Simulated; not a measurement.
The reference is WC (space group P-6m2, No. 187; relaxed with 0.1 eV smearing).

```yaml
crystal:
  lattice:
    - [2.89911, 0.00000, 0.00000]
    - [-1.44955, 2.51070, 0.00000]
    - [0.00000, 0.00000, 2.82680]
  atoms:
    - { symbol: W, position: [0.00000, 0.00000, 0.00000] }
    - { symbol: C, position: [0.66667, 0.33333, 0.50000] }
```

Cartesian axes are those of the cell as printed.

All numbers come from plane-wave PAW DFT at the PBEsol level (unnamed code 420 eV), without spin-orbit coupling.

Strains are applied to the cell and any free atomic positions relax.

One change was made to it. Results:

| quantity | base | after |
|---|---|---|
| energy relative to the base (free energy F) | 0 meV/atom | +15 meV/atom |
| band gap | zero | zero |

Q: What was done to the base?
(A) strain tensor (xx, yy, zz, yz, xz, xy) = (−0.66, −1.97, +0.26, +0.18, −0.76, +0.22) %
(B) isotropic strain +3.26 %
(C) strain tensor (xx, yy, zz, yz, xz, xy) = (−2.23, −1.35, −0.01, +0.20, −0.08, +0.82) %

A: A, strain tensor (xx, yy, zz, yz, xz, xy) = (−0.66, −1.97, +0.26, +0.18, −0.76, +0.22) %. For comparison, the energy relative to the base in the other runs: strain tensor (xx, yy, zz, yz, xz, xy) = (−2.23, −1.35, −0.01, +0.20, −0.08, +0.82) % gives +24 meV/atom; isotropic strain +3.26 % gives +113 meV/atom; isotropic strain +1.07 % gives +13 meV/atom.

Stability against distortions was not tested. All final runs are without spin polarisation.
